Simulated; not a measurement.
Starting structure for Au on the 1x1 (101) surface of anatase TiO2 (cut with top plane O), one in a 2x1 cell, started at the site 'bridge O-O-O (span 3.8 Å)'.

Host crystal: anatase TiO2, with a band gap (PBE, scalar-relativistic without spin-orbit coupling).

```xyz
37
Lattice="7.5975 0.0000 0.0000 1.8994 5.2090 0.0000 0.0000 0.0000 28.5000" Properties=species:S:1:pos:R:3 pbc="T T T"
O      1.8994     2.2734     9.5548
O      5.6981     2.2734     9.5548
Ti     1.8994     3.8696    10.4672
Ti     5.6981     3.8696    10.4672
O      3.7988     4.3968    10.2347
O      7.5975     4.3968    10.2347
O      3.7988     0.6610    10.9426
O      7.5975     0.6610    10.9426
Ti     1.8994     1.0646    10.9433
Ti     5.6981     1.0646    10.9433
O      1.8994     2.8956    11.9562
O      5.6981     2.8956    11.9562
O      1.8994     0.6402    13.0347
O      5.6981     0.6402    13.0347
Ti     1.8994     2.3918    13.9586
Ti     5.6982     2.3918    13.9586
O      3.7988     2.8112    14.0001
O      7.5975     2.8112    14.0001
O      1.8994     4.3244    14.4999
O      5.6981     4.3244    14.4999
Ti     3.7987     4.7437    14.5414
Ti     7.5975     4.7437    14.5414
O      1.8994     1.2863    15.4653
O      5.6981     1.2863    15.4653
O      3.7987     4.2399    16.5438
O      7.5975     4.2399    16.5438
Ti     1.8994     0.8619    17.5567
Ti     5.6981     0.8619    17.5567
O      3.7988     1.2655    17.5574
O      7.5975     1.2655    17.5574
O      1.8994     2.7387    18.2653
O      5.6981     2.7387    18.2653
Ti     3.7988     3.2660    18.0328
Ti     7.5975     3.2660    18.0328
O      3.7988     4.8621    18.9452
O      7.5975     4.8621    18.9452
Au     1.8994     4.8621    19.7852
```

These are PBE (plane waves to 420 eV, PAW) values and carry that method's errors.

Slab: 37 atoms, 9.4 Å thick at the start under the adsorbate (thin: gaps and levels are the slab's own); k 3x4x1, smearing 0.01 eV, dipole-corrected; 14 atoms held, the rest relaxed; no symmetry held; spin-polarised, no spin-orbit, no U, no dispersion correction. Held atoms (counted from 1): 1, 2, 3, 4, 5, 6, 7, 8, 9, 10, 11, 12, 13, 14.

Q: Which atoms move most when this structure relaxes, how far, and what energy is gained?

A: the energy falls by 0.91 eV. The run ends with a moment of 1.0 μB a cell, a value that depends on the mesh. At the end it is bonded to O. In PBE this state lies 0.09 eV over the lowest of the starts that converged ('hollow O-O-O over O at depth 4.4 Å'). Moves over a fifth of the largest (Å, atoms counted from 1):

```csv
atom,Δx,Δy,Δz
Au37,1.89,-0.02,1.36
```

Path of the relaxation:

| step | E − E_final (eV) | largest force component (eV/Å) |
|---|---|---|
| 1 | 0.910 | 1.950 |
| 4 | 0.177 | 0.465 |
| 7 | 0.106 | 0.147 |
| 10 | 0.074 | 0.245 |
| 13 | 0.020 | 0.193 |
| 16 | 0.004 | 0.095 |
| 18 | 0.001 | 0.054 |
| 21 | 0.000 | 0.018 |
